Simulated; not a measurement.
A computed series for CsPbI3: carrier doping

Start from CsPbI$_{3}$ in the cubic perovskite structure (space group Pm-3m, No. 221; a = 6.3327 Å).

Carriers are added at fixed cell with a uniform background; the Fermi–Dirac width is that of 300 K.

Calculations: r2SCAN, no spin-orbit coupling.

Notes on the quantities. Fermi level from band edge: Fermi level relative to the doped band's edge (positive inside the band; to 0.05 eV).

```tsv
change	gap between the host's bands	Fermi level from band edge
undoped	1.70 eV	–
electrons 2.0×10^21 cm⁻³	(withheld)	+0.50 eV
electrons 3.0×10^21 cm⁻³	1.79 eV	+0.70 eV
holes 2.0×10^21 cm⁻³	(withheld)	+0.85 eV
holes 3.0×10^21 cm⁻³	1.71 eV	+0.90 eV
```

**Question.** Complete the table.

**Answer.** 
- electrons 2.0×10^21 cm⁻³, gap between the host's bands: 1.77 eV
- holes 2.0×10^21 cm⁻³, gap between the host's bands: 1.68 eV

Charged cell with a jellium background: band edges are those of the host's band count, energies are not comparable with the neutral cell, and many-body gap narrowing is missing. With I and Pb present, leaving out spin-orbit coupling can change the band edges. Whether these cells are dynamically stable was not tested. Many cubic perovskites are stable only at high temperature; tilts and polar distortions were not tested. This is not the structure that CsPbI3 has at room temperature and ambient pressure.
